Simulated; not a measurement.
BeS, alloy series

Take BeS in the zinc blende structure (space group F-43m, No. 216) as the base.

```
BeS
1.0
    0.00000     2.41900     2.41900
    2.41900     0.00000     2.41900
    2.41900     2.41900     0.00000
S Be
1 1
Cartesian
  3.62849   3.62849   3.62849
  0.00000   0.00000   0.00000
```

The other end (x = 1) is CaS in the zinc blende structure (space group F-43m, No. 216; a hypothetical phase, not in the database extracts checked): 30.20 Å³/atom, gap 3.59 eV; this end may not be an ambient phase.

Ca replaces a fraction x of Be; each row is one arrangement (x, atoms in the cell, starting space group or random), fully relaxed.

Computed with PBEsol, PAW, 420 eV (without spin-orbit coupling).

For the base:

```
Property   Result
--------  -------
Band gap  2.91 eV
```

Problem. The aim is a band gap between 1.78 eV and 1.94 eV. Which of these changes reaches it?
(A) x(Ca) = 0.75, 8 atoms, R3m
(B) x(Ca) = 0.25, 8 atoms, P-4m2
(C) x(Ca) = 0.25, 8 atoms, Pmm2
(D) x(Ca) = 0.5, 8 atoms, Pmn2_1

Solution. C, x(Ca) = 0.25, 8 atoms, Pmm2. It gives 1.88 eV; x(Ca) = 0.5, 8 atoms, Pmn2_1 gives 1.42 eV; x(Ca) = 0.75, 8 atoms, R3m gives 2.78 eV; x(Ca) = 0.25, 8 atoms, P-4m2 gives 2.16 eV. Changes not listed may reach it too

Each cell is one ordered arrangement of few atoms, which overstates ordering effects compared with a random alloy. Stability against distortions was not tested. Under x(Ca) = 0.25, 8 atoms, Pmm2 and x(Ca) = 0.5, 8 atoms, Pmn2_1 the cell changed shape so far that it is another structure.
